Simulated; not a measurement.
Structures of equal composition on the (111) surface of fcc Au: a pseudomorphic layer of Mo in the host's stacking; a pseudomorphic layer of Mo in the other hollow. The slabs share one bottom face, and each structure is named by its start. These are constructed structures in small cells; real faces may alloy, dewet or reconstruct in larger ones, and not all known structures of the face are among them. Slabs of six Au layers (about 12 Å) with the Mo layer on top, Fermi-Dirac smearing of 0.1 eV. Bottom of the slabs: a bare face, its two planes held. Relaxed from the named starts with such symmetry as they have, on meshes of like density; energies extrapolated to zero smearing; no spin-orbit coupling, no U. Spin-polarised runs, if any, are marked in brackets, and their order is one that fits the cell; the others ran without spin.

Level of theory: PBE (plane waves to 420 eV, PAW).

Problem. Order them by energy per 1x1 cell (lowest first) at the level PBE.

Solution. a pseudomorphic layer of Mo in the host's stacking (0.000 eV), a pseudomorphic layer of Mo in the other hollow (0.023 eV)
